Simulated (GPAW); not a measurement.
Checking a run of GPAW on MgTiF6 (R-3, 8 atoms in the cell). The aim is a self-consistent single point with DFT PBEsol, plane waves, GPAW PAW datasets PBEsol (made by gpaw-setup).

Cell that was meant: a = 5.3688 Å, b = 5.3688 Å, c = 5.3688 Å, α = 58.13°, β = 58.13°, γ = 58.13°.

Part of the input:

```python
from gpaw import GPAW

atoms = Atoms(['Mg', 'Ti', 'F', 'F', 'F', 'F', 'F', 'F'],
              cell=[[1.380242, 0.796883, 2.351932],
                    [-1.380242, 0.796883, 2.351932],
                    [0.000000, -1.593766, 2.351932]],
              scaled_positions=[[0.500000, 0.500000, 0.500000],
                                [0.000000, 0.000000, 0.000000],
                                [0.671620, 0.842457, 0.242250],
                                [0.328380, 0.157543, 0.757750],
                                [0.242250, 0.671620, 0.842457],
                                [0.757750, 0.328380, 0.157543],
                                [0.842457, 0.242250, 0.671620],
                                [0.157543, 0.757750, 0.328380]],
              pbc=True)

calc = GPAW(mode={'name': 'pw', 'ecut': 900},
[...]
            nbands=-8,
            convergence={'bands': -6},
            symmetry={'symmorphic': False, 'tolerance': 0.0005},
            maxiter=60)

atoms.calc = calc
```

Log, with long lists cut:

```
Input parameters:
  convergence: {bands: -6}
  kpts: [[-0.16666667 -0.16666667 -0.16666667],
   [... lines left out ...]
   7 F     -0.828431    0.206021    2.925034    ( 0.0000,  0.0000,  0.0000)

Unit cell:
           periodic     x           y           z      points  spacing
  1. axis:    yes    1.380242    0.796883    2.351932    20     0.1132
  2. axis:    yes   -1.380242    0.796883    2.351932    20     0.1132
  3. axis:    yes    0.000000   -1.593766    2.351932    20     0.1132

  Lengths:   2.841069   2.841069   2.841069
  Angles:   58.132127  58.132127  58.132132

Effective grid spacing dv^(1/3) = 0.1247
     iter     time        total  log10-change:
                         energy   eigst   dens
iter:   1 --:--:--   482.975863   +1.10
iter:   2 --:--:--   487.204672   -0.44  -0.81
iter:   3 --:--:--   507.339813   +0.60  -0.85
iter:   4 --:--:--   507.831610   -0.94  -1.32
iter:   5 --:--:--   511.035016   +0.20  -1.32
iter:   6 --:--:--   514.071318   -0.58  -1.61
iter:   7 --:--:--   514.191519   -1.05  -1.70
iter:   8 --:--:--   514.563315   -1.52  -2.07
iter:   9 --:--:--   514.557119   -3.35  -2.62
iter:  10 --:--:--   514.555798c  -3.48  -2.65
iter:  11 --:--:--   514.559656c  -3.29  -2.90
iter:  12 --:--:--   514.560581c  -4.28  -3.33
iter:  13 --:--:--   514.560598c  -5.50  -3.54
iter:  14 --:--:--   514.560486c  -4.77  -3.57
iter:  15 --:--:--   514.560580c  -5.70  -3.81
iter:  16 --:--:--   514.560630c  -5.51  -3.82
iter:  17 --:--:--   514.560637c  -6.85  -3.97
iter:  18 --:--:--   514.560656c  -6.83  -4.00c
iter:  19 --:--:--   514.560665c  -6.05  -4.14c
iter:  20 --:--:--   514.560664c  -7.18  -4.22c
iter:  21 --:--:--   514.560662c  -7.67c -4.28c
Converged after 21 iterations.

Dipole moment: (0.000000, -0.000000, -0.000000) |e|*Ang

Energy contributions relative to reference atoms: (reference = -44871.511849)

Kinetic:       +2296.267040
Potential:     -1442.142621
External:        +0.000000
XC:            -326.171968
Entropy (-ST):   +0.000000
Local:          -13.391790
SIC:             +0.000000
--------------------------
Free energy:   +514.560662
Extrapolated:  +514.560662

Showing only first 2 kpts
 Kpt  Band  Eigenvalues  Occupancy
  0    30     48.59110    2.00000
  0    31     51.80301    2.00000
  0    32     53.94711    0.00000
  0    33     54.81574    0.00000

  1    30     49.04336    2.00000
  1    31     49.04358    2.00000
  1    32     49.08526    2.00000
  1    33     55.24636    0.00000

   [... lines left out ...]
Fermi level: 53.73880
No gap
   [... lines left out ...]
  4 F   130.37275  -25.30821  -73.30685
  5 F  -130.37275   25.30821   73.30685
  6 F   -43.26882  125.56021  -73.30685
  7 F    43.26882 -125.56021   73.30685

Stress tensor:
   -59.170580    -0.000000    -0.000000
    -0.000000   -59.170593    -0.000000
    -0.000000    -0.000000   -58.723035
Stress (GPa, Voigt): [-9480.1719 -9480.1741 -9408.4674    -0.        -0.        -0.    ]
```

Question: Is this run sound? If not, what is wrong?

Answer: The run is not sound. The fault is this: cell numbers converted the wrong way (times 0.529). 1 bohr is 0.529 Å, so a mix-up scales every length by 1.89 or 0.529 and the volume by 6.75 or 0.148. To fix it, give the lengths in the unit that the key or card expects. The run converged in 21 iterations without an error; against the sound input the free energy goes up by 70.4 eV/atom, the largest force goes from 0.121 to 151.7 eV/Å and no clean gap remains on the mesh (levels overlap or are partly filled), against 4.90 eV before.

An input that runs soundly differs in these lines (not the only fix; some lines may just follow from the change or write a value another way):
```diff
-              cell=[[1.380242, 0.796883, 2.351932],
-                    [-1.380242, 0.796883, 2.351932],
-                    [0.000000, -1.593766, 2.351932]],
-              scaled_positions=[[0.500000, 0.500000, 0.500000],
-                                [0.000000, 0.000000, 0.000000],
-                                [0.671620, 0.842457, 0.242250],
-                                [0.328380, 0.157543, 0.757750],
-                                [0.242250, 0.671620, 0.842457],
-                                [0.757750, 0.328380, 0.157543],
-                                [0.842457, 0.242250, 0.671620],
-                                [0.157543, 0.757750, 0.328380]],
+              cell=[[2.608280, 1.505891, 4.444507],
+                    [-2.608280, 1.505891, 4.444507],
+                    [0.000000, -3.011782, 4.444507]],
+              positions=[[0.000000, 0.000000, 6.666760],
+                         [0.000000, 0.000000, 0.000000],
+                         [-0.445591, 1.550431, 7.806008],
+                         [0.445591, -1.550431, 5.527513],
+                         [-1.119917, -1.161108, 7.806008],
+                         [1.119917, 1.161108, 5.527513],
+                         [1.565508, -0.389323, 7.806008],
+                         [-1.565508, 0.389323, 5.527513]],
-            maxiter=60)
+            maxiter=120)
```

With that input, the run converged in 18 iterations: free energy E − TS (from the program's reference atoms) -48.5939 eV; top of the valence band (on the code's own zero) -1.73 eV; gap on the k-point mesh 4.90 eV; largest force (vector length) 0.121 eV/Å (DFT PBEsol, plane waves, GPAW PAW datasets PBEsol (made by gpaw-setup)).

On the sound input: the starting cell comes from a database of computed structures (which also holds hypothetical and non-ambient phases and stackings), without a prior relaxation at this level.
